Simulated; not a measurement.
This concerns the surface energy of the NbAs(001) slab, the mean of its two faces. Reaction: 4 NbAs (I4₁md) → cell A.

Cell A: a slab of NbAs (I4₁md) cut along (001), 8 atoms, square cell of 3.47 Å (12.1 Å²), symmetry Pmm2, 9.7 Å thick under 16 Å of vacuum, in-plane vectors held at the crystal's; planes from bottom to top: (As | Nb) × 4, its two faces unlike (dipole correction applied); all atoms within 0.5 Å of the crystal's sites, so no reconstruction; the host is a cell from a database of computed structures that this text hasn't matched to a measured one; spin state with PBE: net moment 1.4 μB a cell, k-point mesh 9×9×1.
```yaml
crystal:
  lattice:
    - [3.47305, 0.00000, 0.00000]
    - [0.00000, 3.47305, 0.00000]
    - [0.00000, 0.00000, 25.78619]
  atoms:
    - { symbol: Nb, position: [0.50000, 0.50000, 0.68416] }
    - { symbol: Nb, position: [0.50000, 0.00000, 0.34777] }
    - { symbol: Nb, position: [0.00000, 0.00000, 0.46296] }
    - { symbol: Nb, position: [0.00000, 0.50000, 0.57735] }
    - { symbol: As, position: [0.00000, 0.00000, 0.65507] }
    - { symbol: As, position: [0.00000, 0.50000, 0.30882] }
    - { symbol: As, position: [0.50000, 0.50000, 0.42451] }
    - { symbol: As, position: [0.50000, 0.00000, 0.53936] }
```

Reference: NbAs (I4₁md), 4 atoms in the cell, a perfect crystal on lattice vectors that match the other cells'; this is a cell from a database of computed structures that this text hasn't matched to a measured one; spin state with PBE: run without spin, k-point mesh 9×9×5 on the run's own vectors.

Plane-wave PAW calculations with the program, its default PAW set, cutoff 420 eV, 500 eV for r2SCAN. The structures are at rest with PBE, within the held lattices; other levels are single points on them. Neutral cells; Fermi-Dirac smearing of at most 0.05 eV in the solids, energies taken to zero width. The lattices are those relaxed with PBE, so at other levels the solids can be strained, which adds to the spread. A dispersion term (D3(BJ), or D4 for r2SCAN) was computed beside these levels and is taken off wherever the name lacks it. Static lattices, no vibrational contributions. The structures are the rest points that the relaxations reached, not proven lowest. No search over spin orders was made beyond those shown. No correction for cell size. The state moves with the level: A has a net moment of 1.6 μB with r2SCAN and 1.4 μB with PBE.

Question: Give the value at the level PBE.

Answer: 1.91 J/m², for 4 NbAs (I4₁md) → cell A.

Question: How does the value move with the functional?

Answer: 
```tsv
Functional	value (J/m²)	less PBE
r2SCAN	1.97	0.06
```

The levels span 0.06 J/m², from PBE (1.91) to r2SCAN (1.97).
